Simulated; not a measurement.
WC, response to strain

Base system: WC (space group P-6m2, No. 187; relaxed with 0.1 eV smearing).

```
WC
1.0
    2.88431     0.00000     0.00000
   -1.44215     2.49788     0.00000
    0.00000     0.00000     2.81153
W C
1 1
Direct
  0.00000   0.00000   0.00000
  0.33333   0.66667   0.50000
```

Cartesian axes are those of the cell as printed.

Strains are applied to the cell and any free atomic positions relax.

Method: Kohn–Sham DFT with the LDA functional, run with PAW and 420 eV plane waves, no spin-orbit coupling.

Candidates:
(a) uniaxial strain ε_zz = +2.50 %
(b) uniaxial strain ε_zz = −1.00 %
(c) uniaxial strain ε_zz = +2.00 %
(d) uniaxial strain ε_zz = +1.50 %

Notes on the quantities. energy relative to the base: free energy F.

Q: Order them by energy relative to the base, lowest first.

A: (b) uniaxial strain ε_zz = −1.00 % (+3.3 meV/atom), (d) uniaxial strain ε_zz = +1.50 % (+7.0 meV/atom), (c) uniaxial strain ε_zz = +2.00 % (+12 meV/atom), (a) uniaxial strain ε_zz = +2.50 % (+19 meV/atom)

Stability against distortions was not tested. All final runs are without spin polarisation.
